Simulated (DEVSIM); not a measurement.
System: Al/ZrO2/n-Ge capacitor, at 300 K.

| layer (left to right) | material | thickness (nm) | Nd (cm⁻³) |
|---|---|---|---|
| 1 | ZrO2 | 9.90 | - |
| 2 | Ge | 6100 | 1.9e15 |

Metal gate on the left, work function 4.1 eV. Fixed charge at the semiconductor interface 7e10 cm⁻² (in units of +e); no interface traps.

This is a model device: material constants are rounded textbook-type values typed into the input, and sizes, dopings and lifetimes were drawn at random. Values at 300 K.

```csv
parameter,ZrO2,Ge
gap (eV),5.7,0.664
affinity (eV),2.6,4
permittivity,25,16
Nc (cm⁻³),-,1.04e19
Nv (cm⁻³),-,6e18
```

DEVSIM, 1D Poisson equation in equilibrium, Boltzmann statistics, complete ionisation; no quantum confinement or tunnelling. Metal contacts follow the ideal Schottky-Mott rule: no Fermi-level pinning, no interface dipoles.

Problem. Tabulate band edges, carrier densities and field at -0.3 V on the gate.

Solution. Energies count from the Fermi level of the right contact; mesh points crowd at the junctions.

```csv
x (μm),Ec (eV),Ev (eV),n (cm⁻³),p (cm⁻³),field (V/cm)
0.000,1.800,-3.900,< 1e2,< 1e2,-10000
0.001386,1.799,-3.901,< 1e2,< 1e2,-10000
0.004028,1.796,-3.904,< 1e2,< 1e2,-10000
0.007461,1.792,-3.908,< 1e2,< 1e2,-10000
0.009779,1.790,-3.910,< 1e2,< 1e2,-10000
0.01119,0.389,-0.275,3.0e12,1.4e14,-7800
0.01445,0.386,-0.278,3.4e12,1.3e14,-7800
0.02680,0.377,-0.287,4.8e12,9.1e13,-7500
0.05088,0.360,-0.304,9.4e12,4.6e13,-6900
0.1071,0.324,-0.340,3.7e13,1.2e13,-5700
0.2381,0.267,-0.397,3.5e14,1.3e12,-3100
0.7348,0.223,-0.441,1.9e15,2.4e11,-57
1.703,0.223,-0.441,1.9e15,2.3e11,≈ 0
3.704,0.223,-0.441,1.9e15,2.3e11,≈ 0
5.324,0.223,-0.441,1.9e15,2.3e11,≈ 0
5.774,0.223,-0.441,1.9e15,2.3e11,≈ 0
5.971,0.223,-0.441,1.9e15,2.3e11,≈ 0
6.051,0.223,-0.441,1.9e15,2.3e11,≈ 0
6.091,0.223,-0.441,1.9e15,2.3e11,≈ 0
6.103,0.223,-0.441,1.9e15,2.3e11,≈ 0
6.107,0.223,-0.441,1.9e15,2.3e11,≈ 0
6.110,0.223,-0.441,1.9e15,2.3e11,≈ 0
```
